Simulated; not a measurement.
The parent structure is PbTiO3 (space group P4mm, No. 99).

```yaml
crystal:
  lattice:
    - [3.84192, 0.00000, 0.00000]
    - [0.00000, 3.84192, 0.00000]
    - [0.00000, 0.00000, 4.48707]
  atoms:
    - { symbol: Ti, position: [0.50000, 0.50000, 0.47506] }
    - { symbol: Pb, position: [0.00000, 0.00000, 0.02361] }
    - { symbol: O, position: [0.50000, 0.50000, 0.86311] }
    - { symbol: O, position: [0.50000, 0.00000, 0.37211] }
    - { symbol: O, position: [0.00000, 0.50000, 0.37211] }
```

Cartesian axes are those of the cell as printed.

Method: r2SCAN, scalar-relativistic without spin-orbit coupling.

One thing is altered: every lattice vector is stretched by 2.31 %, atoms relaxed at fixed cell.

Task: Predict the stress tensor and what it implies for the stiffness.

Result: Stress of the strained cell less that of the base (GPa, compression positive):
```
  -7.26    0.00    0.00
   0.00   -7.26    0.00
   0.00    0.00   -3.10
```

Then B = −ΔP/(ΔV/V₀) with ΔV/V₀ = 0.0709 gives secant stiffness values (nonlinear terms included at this strain): B (at held cell shape, above the free-shape value) ≈ 83 GPa.

As a check, the harmonic strain energy −½ V₀ Δσ:ε is 17 meV/atom; the computed energy rise is 19 meV/atom.

Stability against distortions was not tested. All final runs are without spin polarisation.
